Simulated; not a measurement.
Cell of HfS2 on HfS2 on HfS2 on HfS2 (HfS2 octahedral (1T); facing atoms over hollows or bridges), atoms relaxed in a fixed cell:

```yaml
crystal:
  lattice:
    - [3.61773, 0.00000, 0.00000]
    - [-1.80887, 3.13305, 0.00000]
    - [0.00000, 0.00000, 38.90000]
  atoms:
    - { symbol: S, position: [0.66667, 0.33333, 0.23430] }
    - { symbol: Hf, position: [0.00000, 0.00000, 0.27171] }
    - { symbol: S, position: [0.33333, 0.66667, 0.30901] }
    - { symbol: S, position: [0.00000, 0.00000, 0.38654] }
    - { symbol: Hf, position: [0.33333, 0.66667, 0.42383] }
    - { symbol: S, position: [0.66667, 0.33333, 0.46112] }
    - { symbol: S, position: [0.33333, 0.66667, 0.53888] }
    - { symbol: Hf, position: [0.66667, 0.33333, 0.57617] }
    - { symbol: S, position: [0.00000, 0.00000, 0.61346] }
    - { symbol: S, position: [0.66667, 0.33333, 0.69099] }
    - { symbol: Hf, position: [0.00000, 0.00000, 0.72829] }
    - { symbol: S, position: [0.33333, 0.66667, 0.76570] }
```

These are PBE+D3(BJ) (plane waves to 420 eV, PAW) values and carry that method's errors. No spin–orbit coupling. Its k-point mesh 9×9×1, Fermi–Dirac width 0.01 eV. A dipole correction is on.

### Question
Give the plane-averaged electrostatic potential energy of an electron along the normal (the smooth PAW potential), about its mean over the cell, from 5 Å under the lowest atom to 5 Å over the highest.

### Answer
| z (Å) | V (eV) |
|---|---|
| 4.178 | 5.58 |
| 4.466 | 5.58 |
| 4.899 | 5.58 |
| 5.187 | 5.58 |
| 5.619 | 5.58 |
| 5.907 | 5.58 |
| 6.195 | 5.57 |
| 6.627 | 5.56 |
| 6.916 | 5.54 |
| 7.204 | 5.48 |
| 7.636 | 5.21 |
| 7.924 | 4.65 |
| 8.356 | 1.79 |
| 8.644 | -2.24 |
| 8.933 | -4.83 |
| 9.365 | -6.47 |
| 9.653 | -6.63 |
| 9.941 | -7.54 |
| 10.373 | -10.44 |
| 10.661 | -10.70 |
| 11.094 | -8.40 |
| 11.382 | -6.79 |
| 11.670 | -6.68 |
| 12.102 | -5.39 |
| 12.390 | -3.44 |
| 12.823 | 2.23 |
| 13.111 | 4.17 |
| 13.399 | 4.82 |
| 13.831 | 4.53 |
| 14.119 | 3.26 |
| 14.407 | -0.04 |
| 14.840 | -4.79 |
| 15.128 | -6.07 |
| 15.560 | -6.71 |
| 15.848 | -7.52 |
| 16.136 | -9.70 |
| 16.569 | -10.72 |
| 16.857 | -9.58 |
| 17.289 | -6.81 |
| 17.577 | -6.69 |
| 17.865 | -6.00 |
| 18.297 | -3.54 |
| 18.586 | 0.24 |
| 18.874 | 3.39 |
| 19.306 | 4.81 |
| 19.594 | 4.81 |
| 20.026 | 3.39 |
| 20.314 | 0.24 |
| 20.603 | -3.54 |
| 21.035 | -6.00 |
| 21.323 | -6.69 |
| 21.611 | -6.81 |
| 22.043 | -9.58 |
| 22.331 | -10.72 |
| 22.764 | -9.70 |
| 23.052 | -7.52 |
| 23.340 | -6.71 |
| 23.772 | -6.07 |
| 24.060 | -4.79 |
| 24.493 | -0.04 |
| 24.781 | 3.26 |
| 25.069 | 4.53 |
| 25.501 | 4.82 |
| 25.789 | 4.17 |
| 26.077 | 2.23 |
| 26.510 | -3.44 |
| 26.798 | -5.39 |
| 27.230 | -6.68 |
| 27.518 | -6.79 |
| 27.806 | -8.40 |
| 28.239 | -10.70 |
| 28.527 | -10.44 |
| 28.959 | -7.54 |
| 29.247 | -6.63 |
| 29.535 | -6.47 |
| 29.967 | -4.83 |
| 30.256 | -2.24 |
| 30.544 | 1.79 |
| 30.976 | 4.65 |
| 31.264 | 5.21 |
| 31.696 | 5.48 |
| 31.984 | 5.54 |
| 32.273 | 5.56 |
| 32.705 | 5.57 |
| 32.993 | 5.58 |
| 33.281 | 5.58 |
| 33.713 | 5.58 |
| 34.001 | 5.58 |
| 34.434 | 5.58 |
| 34.722 | 5.58 |
